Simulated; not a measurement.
The parent structure is BiOF (space group P4/nmm, No. 129; a = 3.737 Å, c = 6.163 Å).

The values are results of PBEsol, PAW, 420 eV (no SOC), not measurements.

Base values:

| Item | Result |
|---|---|
| Electron mass | 0.89 mₑ along k, 0.41 mₑ across (at Z) |
| Density | 9.42 g/cm³ |
| Band gap | 3.17 eV |

One thing is altered: hydrostatic tension (pressure −2 GPa).

Task: Estimate the effect on the electron mass, density and band gap.

Result: The electron mass becomes 0.92 mₑ along k, 0.40 mₑ across (at Z) (base: 0.89 mₑ along k, 0.41 mₑ across (at Z)); the density drops by 0.193 g/cm³ (9.42 g/cm³ → 9.22 g/cm³); the band gap shrinks by 0.06 eV, from 3.17 eV to 3.11 eV.

With Bi present, leaving out spin-orbit coupling can change the band edges. Load acts through the strain it causes; cell and atoms are relaxed under it. Effective masses come from finite differences of ±0.01 Å⁻¹. Along k means along the line from Γ to the band edge. No phonon test of stability was made.
